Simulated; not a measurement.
**Zn, pressure series**

Base system: Zn in the fcc (Cu type) structure (space group Fm-3m, No. 225; a = 3.8381 Å; a cell from a computed database, its experimental status unchecked).

Cell and atoms are relaxed at each pressure.

Method: PBEsol (PAW; 420 eV plane waves; scalar-relativistic without spin-orbit coupling).

Notes on the quantities. enthalpy: H = E + PV relative to the base's energy.

| change | enthalpy | density | shortest interatomic distance |
|---|---|---|---|
| base | – | 7.68 g/cm³ | 2.714 Å |
| pressure −2 GPa | -0.18 eV/atom | 7.50 g/cm³ | 2.736 Å |
| pressure −1 GPa | -0.09 eV/atom | 7.60 g/cm³ | 2.725 Å |
| pressure 0.3 GPa | +0.03 eV/atom | 7.71 g/cm³ | 2.711 Å |
| pressure 0.7 GPa | +0.06 eV/atom | 7.75 g/cm³ | ___ |
| pressure 1.5 GPa | +0.13 eV/atom | 7.81 g/cm³ | 2.699 Å |
| pressure 3 GPa | +0.26 eV/atom | 7.93 g/cm³ | 2.685 Å |
| pressure 5 GPa | +0.43 eV/atom | 8.08 g/cm³ | ___ |
| pressure 7.5 GPa | +0.64 eV/atom | ___ | 2.650 Å |
| pressure 10 GPa | +0.84 eV/atom | 8.41 g/cm³ | 2.633 Å |

Task: Complete the table.

Result: 
- pressure 0.7 GPa, shortest interatomic distance: 2.707 Å
- pressure 5 GPa, shortest interatomic distance: 2.669 Å
- pressure 7.5 GPa, density: 8.25 g/cm³

Load acts through the strain it causes; cell and atoms are relaxed under it. Stability against distortions was not tested. Competing high-pressure phases were not computed. This is not the structure that Zn has at room temperature and ambient pressure.
